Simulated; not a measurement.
Given:

```yaml
crystal:
  lattice:
    - [0.00947, 3.26405, 3.26405]
    - [3.26405, 0.00947, 3.26405]
    - [3.27351, 3.27351, 0.00000]
  atoms:
    - { symbol: Na, position: [0.00000, 0.00000, 0.00000] }
    - { symbol: I, position: [0.50000, 0.50000, 0.50000] }
```

No spin polarisation.

All numbers come from PBE, scalar-relativistic without spin-orbit coupling. k-mesh 9×9×9 (Γ-centred); smearing 0.05 eV (Fermi–Dirac).

Task: Estimate the band gap.

Result: 3.57 eV.

Task: Predict the space group.

Result: Immm (No. 71).

Task: Predict the stress (xx, yy, zz, yz, xz, xy; compression positive).

Result: (0.01, 0.01, 0.01, 0.00, 0.00, -0.04) GPa.

Spin-orbit coupling, missing from the scalar runs, can matter with I. The cells carry an imposed strain or load. No phonon test of stability was made. The cell was made from NaI in the rock salt structure (space group Fm-3m, No. 225) by this change: tensor shear ε_xy = +0.29 %.
